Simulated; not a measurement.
Base system: Co in the hcp (Mg type) structure (space group P6_3/mmc, No. 194; a = 2.457 Å, c = 3.969 Å; ferromagnetic).

Calculations: PBEsol, no spin-orbit coupling.

One change was made to it. Results:

```tsv
quantity	base	after
lattice parameter a	2.457 Å	2.456 Å
magnetic state	ferromagnetic	ferromagnetic
largest site moment	1.64 μB	1.64 μB
```

Task: What was done to the base?
A. pressure 3 GPa
B. pressure 7.5 GPa
C. pressure 0.3 GPa

Result: C, pressure 0.3 GPa. For comparison, the lattice parameter a in the other runs: pressure 7.5 GPa gives 2.434 Å; pressure 3 GPa gives 2.448 Å.

Only ferromagnetic order was run, which is the order of real hcp cobalt. Load acts through the strain it causes; cell and atoms are relaxed under it. Stability against distortions was not tested. Competing high-pressure phases were not computed. The base started in P-3m1 and relaxed to P6_3/mmc at this level.
